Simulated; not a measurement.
Base system: MgO in the rock salt structure (space group Fm-3m, No. 225).

```
CELL_PARAMETERS angstrom
      0.00000     2.12687     2.12687
      2.12687     0.00000     2.12687
      2.12687     2.12687     0.00000
ATOMIC_POSITIONS crystal
  Mg 0.00000 0.00000 0.00000
  O  0.50000 0.50000 0.50000
```

Cartesian axes are those of the cell as printed.

Level of theory: Kohn–Sham DFT with the PBE functional, run with PAW and 420 eV plane waves, no spin-orbit coupling.

Strains are applied to the cell and any free atomic positions relax.

One change was made to it. Results:

| quantity | base | after |
|---|---|---|
| energy relative to the base (free energy F) | 0 meV/atom | +0.9 meV/atom |
| band gap | 4.46 eV | 4.55 eV |
| valence-band top at Γ (three highest levels, from the VBM) | 0.00, 0.00, 0.00 eV | 0.00, 0.00, -0.02 eV |

Name the change that was made.
A. uniaxial strain ε_zz = −1.50 %
B. uniaxial strain ε_zz = +2.50 %
C. uniaxial strain ε_zz = +3.00 %
D. uniaxial strain ε_zz = −2.00 %
E. uniaxial strain ε_zz = −1.00 %

E, uniaxial strain ε_zz = −1.00 %. For comparison, the band gap in the other runs: uniaxial strain ε_zz = −1.50 % gives 4.59 eV; uniaxial strain ε_zz = +2.50 % gives 4.20 eV; uniaxial strain ε_zz = −2.00 % gives 4.64 eV; uniaxial strain ε_zz = +3.00 % gives 4.15 eV.

No phonon test of stability was made.
